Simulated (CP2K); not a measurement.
Input and output of a self-consistent single point for Os (P-1, 2 atoms in the cell) (CP2K).

Method of the run: PBE, GPW, DZVP-MOLOPT-SR-GTH basis, GTH-PBE potentials (GTH_POTENTIALS) (CP2K).

The change in words: atoms moved at random. Reference geometry:
```
CELL_PARAMETERS angstrom
      2.73000     0.00000     0.00000
     -1.36500     2.36425     0.00000
      0.00000     0.00000     4.32000
ATOMIC_POSITIONS crystal
  Os 0.33333 0.66667 0.25000
  Os 0.66667 0.33333 0.75000
```

Reference input (self-consistent single point, DFT PBE, GPW, DZVP-MOLOPT-SR-GTH basis, GTH-PBE potentials (GTH_POTENTIALS)): CUTOFF = 500 Ry; REL_CUTOFF = 50 Ry; SMEAR/METHOD = GAUSSIAN; SIGMA = 0.136 eV; KPOINTS/SCHEME = MONKHORST-PACK 11 11 6; GAMMA_CENTERED = T; XC_FUNCTIONAL = PBE; Os/BASIS_SET = DZVP-MOLOPT-SR-GTH-q16; Os/POTENTIAL = GTH-PBE-q16; METHOD = GPW; EPS_DEFAULT = 1e-10; NGRIDS = 5. This run's input differs from it in these lines:

```diff
@@ -70,4 +70,4 @@
       SCALED
-      Os       0.33333333     0.66666667     0.25000000
-      Os       0.66666667     0.33333333     0.75000000
+      Os       0.33655000     0.64605300     0.26002500
+      Os       0.66345000     0.35394700     0.73997500
     &END COORD
```

Log, with long lists cut:

```
 SCF WAVEFUNCTION OPTIMIZATION

  Step     Update method      Time    Convergence         Total energy    Change
     1 NoMix/Diag. 0.20E+00      -     1.10978882      -184.6611721385 -1.85E+02
     2 Broy./Diag. 0.20E+00      -     0.00871005      -184.7308928997 -6.97E-02
     3 Broy./Diag. 0.20E+00      -     0.02680230      -184.0321549231  6.99E-01
     4 Broy./Diag. 0.20E+00      -     0.00127018      -183.5821268124  4.50E-01
     5 Broy./Diag. 0.20E+00      -     0.00080997      -183.6164353247 -3.43E-02
     6 Broy./Diag. 0.20E+00      -     0.00002272      -183.6269932486 -1.06E-02
     7 Broy./Diag. 0.20E+00      -     0.00005288      -183.6289578893 -1.96E-03
     8 Broy./Diag. 0.20E+00      -     0.00000394      -183.6288077514  1.50E-04
     9 Broy./Diag. 0.20E+00      -     0.00000585      -183.6289478336 -1.40E-04
    10 Broy./Diag. 0.20E+00      -     0.00000108      -183.6289864088 -3.86E-05
    11 Broy./Diag. 0.20E+00      -     0.00000098      -183.6289674871  1.89E-05
  *** SCF run converged in    11 steps ***

  Overlap energy of the core charge distribution:               0.00000000604265
  Self energy of the core charge distribution:               -277.75487190043384
  Core Hamiltonian energy:                                     61.10636262294324
  Hartree energy:                                              52.25154000405617
  Exchange-correlation energy:                                -19.23145250549602
  Smearing free energy correction:                             -0.00054571479223
  Fermi energy:                                                 0.68362960221617

  Total energy:                                              -183.62896748707576
  Total energy (extrapolated to sigma->0):                   -183.62869462967964

   [... lines left out ...]

 STRESS| Analytical stress tensor [bar]
 STRESS|                        x                   y                   z
 STRESS|      x        9.17414686436E+04  -1.62224154136E+04   1.54426493953E+04
 STRESS|      y       -1.62224154136E+04   4.80520002697E+04  -1.73284146707E+04
 STRESS|      z        1.54426493953E+04  -1.73284146707E+04   1.17862823629E+05
 STRESS| 1/3 Trace                                             8.58854308475E+04
```

The run converged in 11 iterations. Against the reference run the free energy goes up by 65.9 meV/atom, the pressure goes from 5.81 to 8.59 GPa and the largest force goes from 0.000 to 1.927 eV/Å.

The starting cell has typed, rounded lattice constants, without a prior relaxation at this level. For this run, on top of that: atoms moved at random. Spin polarisation is off. Values carry the incompleteness of an atom-centred basis. With a pressure of about 9 GPa the cell is away from its equilibrium volume at this level. Forces in this geometry exceed 1 eV/Å.

Cost on one core of a shared machine: roughly 90 s.
